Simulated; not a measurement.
A structure of Pt-slab on GaN-ML (a run towards one local minimum of the spacing) (GaN-ML a predicted or substrate-bound sheet, here free; layers strained to one cell) off equilibrium:

```
CELL_PARAMETERS angstrom
      8.48505     0.00000     0.00000
     -4.24252     7.34827     0.00000
      0.00000     0.00000    27.90700
ATOMIC_POSITIONS crystal
  Ga 0.19048 0.23810 0.34042
  Ga 0.33333 0.66667 0.34042
  Ga 0.47619 0.09524 0.34042
  Ga 0.61905 0.52381 0.34042
  Ga 0.76190 0.95238 0.34042
  Ga 0.90476 0.38095 0.34042
  Ga 0.04762 0.80952 0.34042
  N  0.23809 0.04762 0.34042
  N  0.38095 0.47619 0.34042
  N  0.52381 0.90476 0.34042
  N  0.66667 0.33333 0.34042
  N  0.80952 0.76190 0.34042
  N  0.95238 0.19048 0.34042
  N  0.09524 0.61905 0.34042
  Pt 0.00000 0.00000 0.41567
  Pt 0.00000 0.33333 0.41567
  Pt 0.00000 0.66667 0.41567
  Pt 0.33333 0.00000 0.41567
  Pt 0.33333 0.33333 0.41567
  Pt 0.33333 0.66667 0.41567
  Pt 0.66667 0.00000 0.41567
  Pt 0.66667 0.33333 0.41567
  Pt 0.66667 0.66667 0.41567
  Pt 0.11111 0.22222 0.49697
  Pt 0.11111 0.55556 0.49697
  Pt 0.11111 0.88889 0.49697
  Pt 0.44444 0.22222 0.49697
  Pt 0.44444 0.55556 0.49697
  Pt 0.44444 0.88889 0.49697
  Pt 0.77778 0.22222 0.49697
  Pt 0.77778 0.55556 0.49697
  Pt 0.77778 0.88889 0.49697
  Pt 0.22222 0.11111 0.57828
  Pt 0.22222 0.44444 0.57828
  Pt 0.22222 0.77778 0.57828
  Pt 0.55555 0.11111 0.57828
  Pt 0.55556 0.44444 0.57828
  Pt 0.55556 0.77778 0.57828
  Pt 0.88889 0.11111 0.57828
  Pt 0.88889 0.44444 0.57828
  Pt 0.88889 0.77778 0.57828
  Pt 0.00000 0.00000 0.65958
  Pt 0.00000 0.33333 0.65958
  Pt 0.00000 0.66667 0.65958
  Pt 0.33333 0.00000 0.65958
  Pt 0.33333 0.33333 0.65958
  Pt 0.33333 0.66667 0.65958
  Pt 0.66667 0.00000 0.65958
  Pt 0.66667 0.33333 0.65958
  Pt 0.66667 0.66667 0.65958
```

The numbers are results of PBE+D3(BJ) (plane waves to 420 eV, PAW), not measurements. No spin–orbit coupling. Its k-point mesh 5×5×1, Fermi–Dirac width 0.05 eV. A dipole correction is on.

Problem. What forces act on the atoms (eV/Å, in the order given)?

Solution. 
```
atom      Fx      Fy      Fz
----  ------  ------  ------
Ga1   -0.612  -0.586  -1.135
Ga2    0.000   0.000  -5.587
Ga3    0.658   0.138  -1.299
Ga4   -0.209  -0.639  -1.299
Ga5    0.813  -0.237  -1.135
Ga6   -0.448   0.501  -1.299
Ga7   -0.202   0.823  -1.135
N8     0.378  -0.496  -1.772
N9     0.276  -0.744  -1.962
N10    0.507   0.611  -1.962
N11    0.000   0.000  -1.582
N12   -0.619  -0.079  -1.772
N13    0.240   0.575  -1.772
N14   -0.783   0.133  -1.962
Pt15   0.000   0.000   1.903
Pt16   0.800  -0.573   2.106
Pt17   0.941  -0.830   2.107
Pt18  -0.896  -0.406   2.106
Pt19   0.248   1.230   2.107
Pt20   0.000   0.000   8.369
Pt21  -1.190  -0.400   2.107
Pt22   0.000   0.000   1.383
Pt23   0.096   0.980   2.106
Pt24   0.212  -0.013   0.649
Pt25   0.053  -0.336   0.439
Pt26  -0.117  -0.178   0.649
Pt27  -0.059   0.060   0.412
Pt28   0.264   0.214   0.439
Pt29  -0.317   0.122   0.439
Pt30  -0.022  -0.081   0.412
Pt31   0.081   0.021   0.412
Pt32  -0.095   0.191   0.649
Pt33   0.005  -0.009  -0.258
Pt34   0.050  -0.048  -0.372
Pt35  -0.066  -0.019  -0.372
Pt36  -0.022   0.003  -0.326
Pt37   0.014   0.018  -0.326
Pt38   0.017   0.067  -0.372
Pt39   0.005   0.009  -0.258
Pt40   0.008  -0.021  -0.326
Pt41  -0.010   0.000  -0.258
Pt42   0.000   0.000  -0.002
Pt43  -0.008  -0.009  -0.017
Pt44   0.012  -0.019  -0.016
Pt45  -0.004   0.011  -0.017
Pt46   0.010   0.020  -0.016
Pt47   0.000   0.000  -0.109
Pt48  -0.023  -0.001  -0.016
Pt49   0.000   0.000  -0.046
Pt50   0.012  -0.002  -0.017
```
